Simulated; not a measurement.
Start of a relaxation of (ZrC)6/(NaF)6 rock salt (001) superlattice on ZrC:

```
CELL_PARAMETERS angstrom
      3.32992     0.00000     0.00000
      0.00000     3.32992     0.00000
      0.00000     0.00000    28.19449
ATOMIC_POSITIONS crystal
  Zr 0.00000 0.00000 0.00000
  C  0.50000 0.50000 0.00000
  Zr 0.50000 0.50000 0.08348
  C  0.00000 0.00000 0.08348
  Zr 0.00000 0.00000 0.16697
  C  0.50000 0.50000 0.16697
  Zr 0.50000 0.50000 0.25045
  C  0.00000 0.00000 0.25045
  Zr 0.00000 0.00000 0.33394
  C  0.50000 0.50000 0.33394
  Zr 0.50000 0.50000 0.41742
  C  0.00000 0.00000 0.41742
  Na 0.00000 0.00000 0.50075
  F  0.50000 0.50000 0.50075
  Na 0.50000 0.50000 0.58394
  F  0.00000 0.00000 0.58394
  Na 0.00000 0.00000 0.66712
  F  0.50000 0.50000 0.66712
  Na 0.50000 0.50000 0.75030
  F  0.00000 0.00000 0.75030
  Na 0.00000 0.00000 0.83348
  F  0.50000 0.50000 0.83348
  Na 0.50000 0.50000 0.91667
  F  0.00000 0.00000 0.91667
```

Method: PBE (plane waves to 420 eV, PAW). No spin–orbit coupling. Its k-point mesh 11×11×2, Fermi–Dirac width 0.05 eV.

Held fixed: cell quantities a, b, angles; free forces relaxed under 0.02 eV/Å.

Q: What does it relax into, and how much energy is released?

A: The energy falls by 0.204 eV, and the end has space group P4/nmm, which the start had and the run cannot lower.

```
CELL_PARAMETERS angstrom
      3.32992     0.00000     0.00000
      0.00000     3.32992     0.00000
      0.00000     0.00000    28.55689
ATOMIC_POSITIONS crystal
  Zr 0.00000 0.00000 0.00453
  C  0.50000 0.50000 0.00295
  Zr 0.50000 0.50000 0.08549
  C  0.00000 0.00000 0.08435
  Zr 0.00000 0.00000 0.16752
  C  0.50000 0.50000 0.16721
  Zr 0.50000 0.50000 0.24990
  C  0.00000 0.00000 0.25021
  Zr 0.00000 0.00000 0.33193
  C  0.50000 0.50000 0.33307
  Zr 0.50000 0.50000 0.41289
  C  0.00000 0.00000 0.41447
  Na 0.00000 0.00000 0.50323
  F  0.50000 0.50000 0.50184
  Na 0.50000 0.50000 0.58512
  F  0.00000 0.00000 0.58538
  Na 0.00000 0.00000 0.66759
  F  0.50000 0.50000 0.66753
  Na 0.50000 0.50000 0.74983
  F  0.00000 0.00000 0.74989
  Na 0.00000 0.00000 0.83230
  F  0.50000 0.50000 0.83204
  Na 0.50000 0.50000 0.91419
  F  0.00000 0.00000 0.91558
```
